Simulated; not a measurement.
Cost and result by functional for the adsorption energy of H on the 1x1 (0001) surface of epsilon TaN (cut with top plane 2 Ta), one in a 1x1 cell, started at the site 'over N at depth 1.4 Å', in the program (plane waves, PAW). Single points on the PBE structure, on one kind of machine; costs are rough ratios of the slab run's core time (references not counted) to the cheapest single point. r2SCAN's cost holds its higher cutoff (500 against 420 eV). Differences are taken against r2SCAN for comparison alone: no measured value is at hand, so the table doesn't rank accuracy.

Host crystal: epsilon TaN, a metal or without a clear band gap (PBE).

Slab: 21 atoms, 8.7 Å thick at the start under the adsorbate (thin: gaps and levels are the slab's own); k 6x6x1, smearing 0.1 eV, dipole-corrected; 8 atoms held, the rest relaxed; held to the start's symmetry, so lower structures may exist; no spin, no spin-orbit, no U, no dispersion correction. At the end it is bonded to 2 Ta. In PBE it is, or lies within 0.03 eV of, the lowest of the starts that converged. These notes are the PBE run's. Adsorption energies are against ½ H2(g). A negative adsorption energy means that the adsorbate is more stable on the surface than in its reference.

| functional | relative cost | adsorption energy (eV) | less r2SCAN (eV) |
|---|---|---|---|
| RPBE | 1 | -1.32 | 0.22 |
| r2SCAN | 2 | -1.55 | 0.00 |
| PBE (the relaxed run's value) | – | -1.44 | 0.10 |

The values span 0.22 eV, while the single points' costs differ by a factor of roughly 2. Differences are of unrounded values.

The program is a code for electronic structure.
